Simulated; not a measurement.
System: cubic perovskite CsCdF3. Method: r²SCAN+rVV10 (PAW).

Numerical settings: plane-wave cutoff 560 eV, 8×8×8 k mesh, Fermi–Dirac smearing 0.01 eV, scalar-relativistic PAW data made under PBE.

A third-order Birch–Murnaghan fit to the energies gives V0 = 17.621 Å³/atom, B0 = 69.2 GPa, B′ = 4.9.

| V (Å³/atom) | P (GPa) |
|---|---|
| 16.564 | (withheld) |
| 16.917 | 3.12 |
| 17.269 | 1.46 |
| 17.622 | 0.00 |
| 17.974 | -1.31 |
| 18.327 | -2.47 |
| 18.679 | (withheld) |

**Question.** Estimate the withheld pressures from this fit; the answers are the runs' own values.

**Answer.** 
- 16.564, P (GPa): 4.98
- 18.679, P (GPa): -3.50

The formula P = (3/2) B0 (x^(7/3) − x^(5/3)) [1 + (3/4)(B′ − 4)(x^(2/3) − 1)] with x = V0/V meets the computed pressures within 0.01 GPa when these rounded values are put in.

Note: the relaxation could not lower the start's symmetry, so the cell can be a saddle point above a distorted one.

Spin–orbit coupling is not included.

The computed numbers hold no vibrational or temperature effects.
